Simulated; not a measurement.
A stack in vacuum: 3 layers of WSSe, started at parallel, no shift (WSSe trigonal-prismatic (1H), each layer with its S face down and its Se face up; facing S atop Se, which symmetry holds and which is mostly a maximum against sliding).

Methods: PBE+D3(BJ) (plane waves to 420 eV, PAW); PBE+D3(BJ) with spin-orbit coupling (plane waves to 420 eV, PAW). Geometries and values that name no level are of the first. Values not marked SOC have no spin–orbit coupling. Its k-point mesh 12×12×1, Fermi–Dirac width 0.01 eV. A dipole correction is on.

Predict its spacing and gap.

The gap between facing atomic planes comes out as 3.56, 3.56 Å and the step of the vacuum level across the stack (top less bottom) comes out as -2.08 eV. The PBE gap over the mesh and listed points off it is 0.43 eV, indirect (lowest direct gap 0.46 eV) and the valence and conduction edges under the vacuum level of the lower face comes out as 5.77 and 5.34 eV. The PBE+SOC gap at the same geometry is 0.10 eV.
